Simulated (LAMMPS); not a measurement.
Symmetric tilt boundaries about [001] in ZnS (zinc blende) at 0 K, each the lowest of many starting structures.

Model: classical force field (static), pair style sw, file CdTeZnSeHgS0.sw, run in LAMMPS.

```tsv
rotation (°)	energy	Σ	excess volume	plane
14.3	0.805 J/m²	65	0.32 Å	(810)
22.6	0.977 J/m²	13	0.40 Å	(510)
28.1	0.987 J/m²	17	0.44 Å	(410)
31.9	1.01 J/m²	53	0.46 Å	(720)
36.9	0.963 J/m²	5	0.46 Å	(310)
43.6	1.09 J/m²	29	0.48 Å	(520)
53.1	1.05 J/m²	5	0.41 Å	(210)
67.4	1.26 J/m²	13	0.47 Å	(320)
73.7	1.31 J/m²	25	0.51 Å	(430)
77.3	1.29 J/m²	41	0.52 Å	(540)
79.6	1.27 J/m²	61	0.52 Å	(650)
```

Caution: in zinc blende a boundary also has a polarity, which the axes of the two grains fix.
